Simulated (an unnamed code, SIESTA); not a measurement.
An unnamed-code input for a self-consistent single point of SrAs2Ru2 (P1, 5 atoms in the cell) (DFT, LDA (PW92), plane waves, PAW files made with PBE):

Unnamed-code input:
```yaml
# Sr(AsRu)2
crystal:
  lattice:
    - [-2.087405, 2.087405, 5.700480]
    - [2.087405, -2.087405, 5.700480]
    - [2.087405, 2.087405, -5.700480]
  atoms:
    - { symbol: Sr, position: [0.012828, -0.011427, -0.000107] }
    - { symbol: As, position: [0.641923, 0.635092, -0.012972] }
    - { symbol: As, position: [0.348846, 0.368068, 0.010605] }
    - { symbol: Ru, position: [0.246900, 0.756218, 0.507458] }
    - { symbol: Ru, position: [0.749503, 0.252050, 0.495016] }
kpoints:
  mp_grid: { grid: [6, 6, 6] }
hamiltonian:
  xc: lda
  pseudopotentials: { paw: { folder: ./paw }, kind: paw }
scf:
  occupations: { method: gaussian, width: 0.05 eV }
output:
  forces: true
  eigenvalues: true
  stress: true
```

Write the same calculation as an input for SIESTA.

One input that does it (others would too):

```
# files in the folder: Sr.psml As.psml Ru.psml (PseudoDojo LDA standard)
SystemName  Sr(AsRu)2
SystemLabel sr(asru)2

NumberOfAtoms                5
NumberOfSpecies              3
%block ChemicalSpeciesLabel
  1 38 Sr
  2 33 As
  3 44 Ru
%endblock ChemicalSpeciesLabel
LatticeConstant              6.419501 Ang
%block LatticeVectors
    -0.325166240    0.325166240    0.887994254
     0.325166240   -0.325166240    0.887994254
     0.325166240    0.325166240   -0.887994254
%endblock LatticeVectors
AtomicCoordinatesFormat      ScaledCartesian
%block AtomicCoordinatesAndAtomicSpecies
    -0.007921700    0.007852114    0.001339095  1
    -0.006439267   -0.001996846    1.145501043  2
     0.009698733   -0.002801957    0.627198333  2
     0.330621228   -0.000604809    0.440143232  3
    -0.000792430    0.322717413    0.449801945  3
%endblock AtomicCoordinatesAndAtomicSpecies

XC.functional                LDA
XC.authors                   PW92
PAO.BasisSize                DZP
PAO.EnergyShift              0.005 Ry
MeshCutoff                   350 Ry
%block kgrid.MonkhorstPack
    6   0   0  0.0
    0   6   0  0.0
    0   0   6  0.0
%endblock kgrid.MonkhorstPack
OccupationFunction           MP
OccupationMPOrder            0
ElectronicTemperature        0.05 eV

MaxSCFIterations             150
SCF.Mixer.Method             Pulay
SCF.Mixer.Weight             0.25
SCF.Mixer.History            8
SCF.DM.Tolerance             1.0E-05
Diag.ParallelOverK           true
WriteForces                  true
```

Basis, cutoffs, solver keys and any potentials are the target program's own. This input uses DFT, LDA PW92, numerical atomic orbitals DZP, PseudoDojo LDA standard norm-conserving potentials (rewritten from UPF to PSML). LDA parametrisations can differ slightly between programs.

The starting cell comes from a database of computed structures (which also holds hypothetical and non-ambient phases and stackings), without a prior relaxation at this level. For this run, on top of that: atoms moved at random.
